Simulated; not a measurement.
A calculation on LaBr3 (P6₃/m, No. 176) returned lattice constant a 8.005 Å, lattice parameter c 4.514 Å.

**Question.** Which level of theory produced these numbers?
A) PBE-D4
B) PBE-D3(BJ)
C) HSE06
D) r²SCAN-D4

**Answer.** D, r²SCAN-D4

The others give: PBE-D4 7.951 Å, 4.495 Å; HSE06 8.071 Å, 4.505 Å; PBE-D3(BJ) 7.936 Å, 4.492 Å.

Unless a cell is named, each level is at its own relaxed cell (HSE06 31.77, PBE-D3(BJ) 30.63, PBE-D4 30.76, r²SCAN-D4 31.32 Å³/atom).

The program's density-functional and Hartree–Fock values are scalar-relativistic unless marked +SOC, with PAW data made under PBE.
